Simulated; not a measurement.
## PBE against PBEsol: HfSi, biaxial strain −2.01 %, plane normal [001], relaxed out of plane

The reference is HfSi (space group Pnma, No. 62; a = 6.8999 Å, b = 3.7924 Å, c = 5.2492 Å). Axes: x, y, z lie along a, b, c of the conventional cell.

(Cell as relaxed with PBE.)

Levels (PAW, earlier PAW set): PBE (420 eV, no spin-orbit coupling); PBEsol (420 eV, spin-orbit coupling left out).

Each level relaxes its own structure.

```
base                  PBE    PBEsol
---------------  --------  --------
volume per atom  17.17 Å³  16.68 Å³
band gap             zero      zero
```

The change: compressive biaxial strain of 2.01 % in the plane normal to [001], as in epitaxy on a mismatched substrate; the out-of-plane cell vector and the atoms relax.

| quantity | PBE | PBEsol |
|---|---|---|
| volume per atom | 16.66 Å³ | ? |
| pressure (mean of the normal stresses, compression positive) | 4.6 GPa | ? |
| band gap | zero | ? |

Q: Given the PBE results, estimate those of PBEsol.

A: 
- volume per atom, PBEsol: 16.18 Å³
- pressure (mean of the normal stresses, compression positive), PBEsol: 5.0 GPa
- band gap, PBEsol: zero

PBE's volume per atom lies 0.48 Å³ above PBEsol's (3.0 %); PBE's pressure lies 0.34 GPa below PBEsol's; the two agree on the band gap. Neither level is exact; PBEsol is the comparison here, not a measurement.

Without a gap, meshes like the base's 7×12×9 leave anisotropic stresses uncertain by several tenths of a GPa, and small strain energies with them. Whether these cells are dynamically stable was not tested. The final runs are not spin-polarised.
